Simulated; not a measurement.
Start of a relaxation of (Si)5/(AlP)13 zinc blende (110) superlattice on Si:

```
CELL_PARAMETERS angstrom
      3.86904     0.00000     0.00000
      0.00000     5.46735     0.00000
      0.00000     0.00000    35.13402
ATOMIC_POSITIONS crystal
  Si 0.00000 0.00000 0.00000
  Si 0.50000 0.25000 0.00000
  Si 0.50000 0.50000 0.05506
  Si 0.00000 0.75000 0.05506
  Si 0.00000 0.00000 0.11012
  Si 0.50000 0.25000 0.11012
  Si 0.50000 0.50000 0.16518
  Si 0.00000 0.75000 0.16518
  Si 0.00000 0.00000 0.22024
  Si 0.50000 0.25000 0.22024
  Al 0.50000 0.50000 0.27565
  P  0.00000 0.75000 0.27565
  Al 0.00000 0.00000 0.33139
  P  0.50000 0.25000 0.33139
  Al 0.50000 0.50000 0.38714
  P  0.00000 0.75000 0.38714
  Al 0.00000 0.00000 0.44289
  P  0.50000 0.25000 0.44289
  Al 0.50000 0.50000 0.49863
  P  0.00000 0.75000 0.49863
  Al 0.00000 0.00000 0.55438
  P  0.50000 0.25000 0.55438
  Al 0.50000 0.50000 0.61012
  P  0.00000 0.75000 0.61012
  Al 0.00000 0.00000 0.66587
  P  0.50000 0.25000 0.66587
  Al 0.50000 0.50000 0.72161
  P  0.00000 0.75000 0.72161
  Al 0.00000 0.00000 0.77736
  P  0.50000 0.25000 0.77736
  Al 0.50000 0.50000 0.83311
  P  0.00000 0.75000 0.83311
  Al 0.00000 0.00000 0.88885
  P  0.50000 0.25000 0.88885
  Al 0.50000 0.50000 0.94460
  P  0.00000 0.75000 0.94460
```

Method: PBE (plane waves to 420 eV, PAW). No spin–orbit coupling. Its k-point mesh 6×5×1, Fermi–Dirac width 0.01 eV.

Held fixed: cell quantities a, b, angles; free forces relaxed under 0.02 eV/Å.

What does it relax into, and how much energy is released?

The energy falls by 0.174 eV, and the end has space group Pmm2, which the start had and the run cannot lower.

```
CELL_PARAMETERS angstrom
      3.86904     0.00000     0.00000
      0.00000     5.46735     0.00000
      0.00000     0.00000    35.12832
ATOMIC_POSITIONS crystal
  Si 0.00000 0.97787 0.00062
  Si 0.50000 0.22571 0.99985
  Si 0.50000 0.46735 0.05534
  Si 0.00000 0.71686 0.05481
  Si 0.00000 0.96893 0.11012
  Si 0.50000 0.21869 0.11012
  Si 0.50000 0.46735 0.16491
  Si 0.00000 0.71686 0.16544
  Si 0.00000 0.97787 0.21963
  Si 0.50000 0.22571 0.22039
  Al 0.50000 0.50060 0.27558
  P  0.00000 0.75763 0.27558
  Al 0.00000 0.01279 0.33124
  P  0.50000 0.26348 0.33236
  Al 0.50000 0.51151 0.38778
  P  0.00000 0.76305 0.38700
  Al 0.00000 0.01124 0.44288
  P  0.50000 0.26276 0.44331
  Al 0.50000 0.51128 0.49888
  P  0.00000 0.76295 0.49865
  Al 0.00000 0.01122 0.55440
  P  0.50000 0.26279 0.55450
  Al 0.50000 0.51128 0.61012
  P  0.00000 0.76292 0.61012
  Al 0.00000 0.01122 0.66585
  P  0.50000 0.26279 0.66575
  Al 0.50000 0.51128 0.72136
  P  0.00000 0.76295 0.72160
  Al 0.00000 0.01124 0.77737
  P  0.50000 0.26276 0.77694
  Al 0.50000 0.51151 0.83246
  P  0.00000 0.76305 0.83325
  Al 0.00000 0.01279 0.88900
  P  0.50000 0.26348 0.88788
  Al 0.50000 0.50060 0.94467
  P  0.00000 0.75763 0.94467
```
